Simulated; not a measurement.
A dielectric-response calculation of LuBr3 (P6_3/mmc, 8 atoms in the cell) with the program.

Level of theory: LDA (PW92), default PAW files made with PBE (plane waves).

```yaml
crystal:
  lattice:
    - [10.17123, 0.00000, 0.00000]
    - [-5.08562, 8.80855, 0.00000]
    - [0.00000, 0.00000, 3.64346]
  atoms:
    - { symbol: Lu, position: [0.33333, 0.66667, 0.75000] }
    - { symbol: Lu, position: [0.66667, 0.33333, 0.25000] }
    - { symbol: Br, position: [0.21557, 0.43115, 0.25000] }
    - { symbol: Br, position: [0.78443, 0.56885, 0.75000] }
    - { symbol: Br, position: [0.78443, 0.21557, 0.75000] }
    - { symbol: Br, position: [0.21557, 0.78443, 0.25000] }
    - { symbol: Br, position: [0.56885, 0.78443, 0.25000] }
    - { symbol: Br, position: [0.43115, 0.21557, 0.75000] }
```

Reference input (self-consistent single point, DFT, LDA (PW92), plane waves, default PAW files made with PBE): basis.ecutwfc = 420 eV; kpoints.mp_grid.grid = 2 2 5; hamiltonian.xc = lda; hamiltonian.pseudopotentials = {kind: paw} (the program's default PAW files); scf.occupations.method = fixed. This run's input differs from it in these lines:

Input:
```diff
@@ -17,3 +17,3 @@
 kpoints:
-  mp_grid: { grid: [2, 2, 5] }
+  mp_grid: { grid: [4, 4, 9] }
 hamiltonian:
@@ -23,6 +23,4 @@
   occupations: { method: fixed }
-output:
-  forces: true
-  eigenvalues: true
-  stress: true
+dielectric:
+  field_mesh: kpoints
```

The program printed (abridged):

```
SCF iter   1: F=—  HF=-45162.572701 eV  |F-HF|=—  |Δ(HF+E_count)|=         —  Δρ=3.85e-3  dr2=4.56e-2  ethr=1.77e-3  ⟨swp⟩=5.1  Hψ=9302  notcnv=0  defer=342
all-band conjugate gradients solve this SCF's bands
preconditioner: auto → Resta (q_TF=auto, 2.209 Å⁻¹)
SCF iter   2: F=—  HF=-45162.568167 eV  |F-HF|=—  |Δ(HF+E_count)|=   4.53e-3  Δρ=2.31e-3  dr2=1.52e-2  ethr=4.95e-5  ⟨swp⟩=3.3  Hψ=5254  notcnv=0  defer=376
   [... lines left out ...]
SCF iter   9: F=—  HF=-45162.564033 eV  |F-HF|=—  |Δ(HF+E_count)|=   1.20e-8  Δρ=1.32e-6  dr2=4.81e-9  ethr=4.96e-11  ⟨swp⟩=2.0  Hψ=4512  notcnv=0  defer=223
SCF iter  10: F=—  HF=-45162.564033 eV  |F-HF|=—  |Δ(HF+E_count)|=   7.00e-9  Δρ=5.22e-7  dr2=9.19e-10  ethr=5.23e-12  ⟨swp⟩=2.4  Hψ=4924  notcnv=0  defer=223
SCF iter  11: F=—  HF=-45162.564033 eV  |F-HF|=—  |Δ(HF+E_count)|=  1.82e-10  Δρ=1.14e-7  dr2=1.01e-10  ethr=1.00e-12  ⟨swp⟩=2.0  Hψ=4556  notcnv=0  defer=223
SCF iter  12: F=-45162.564033 eV  HF=-45162.564033 eV  |F-HF|=4.37e-11  |Δ(HF+E_count)|=  7.28e-12  Δρ=3.99e-8  dr2=9.57e-12  ethr=1.00e-12  ⟨swp⟩=14.1  Hψ=14798  notcnv=0
SCF 1 converged in 12 iterations: F = -45162.564033 eV  dr2 = 9.57e-12
DFPT response loops at Γ: preconditioner auto → none (the input reference at scf.mixing.eps_inf says where Resta's filter doesn't serve); β = 0.50 …
Free energy (F): -45162.564033 eV
Internal energy: -45162.564033 eV  (E = F + TS)
E sigma→0 (E₀):  -45162.564033 eV
Fermi energy:    1.153076 eV
--- Dielectric response (ions clamped): 2 representative field directions + reference, on 47 of 144 k-points (Σ response iterations 17) ---
  k mesh reduced under 2 symmetry operations, with k and −k counted as one. Each operation leaves every solved perturbation unchanged …
  ε∞ (high-frequency dielectric tensor):
        2.468715     0.000000     0.000000
   [... lines left out ...]
        -0.23261   -0.42127    0.00000
         0.00000    0.00000   -1.67568
    site 7:
        -0.68986   -0.23261    0.00000
        -0.23261   -0.42127    0.00000
         0.00000    0.00000   -1.67568
  Z* charge neutrality: 9.625e-5 e pre-enforcement
  k-mesh period / interband length: 32.8 Å / 2.09 Å = 15.69 at k = (0.0000, 0.0000, 0.0000), direct gap 2.765 eV — 14 or more, which is no proof of convergence
```

The run converged in 12 iterations. 

Summary of the result:
```
Quantity                                                                                                                                                         Value
----------------------------------------------------------------------------------------  ----------------------------------------------------------------------------
Free energy E − TS (on the zero of these files)                                                                                                         -45162.5640 eV
Top of the valence band (on the code's own zero)                                                                                                               1.15 eV
Gap on the k-point mesh                                                                                                                                        2.74 eV
ε∞ at this k-point mesh, which may be far from converged in small-gap cells (xx, yy, zz)                                                              2.47, 2.47, 3.86
Born charges at this mesh (mean of the diagonal, e)                                       Lu 2.79, Lu 2.79, Br -0.93, Br -0.93, Br -0.93, Br -0.93, Br -0.93, Br -0.93
```

The starting cell comes from a database of computed structures (which also holds hypothetical and non-ambient phases and stackings), without a prior relaxation at this level. Its lattice was rescaled by up to half a per cent. Spin-orbit coupling is off.

Cost on one core of a shared machine: roughly 10 min.
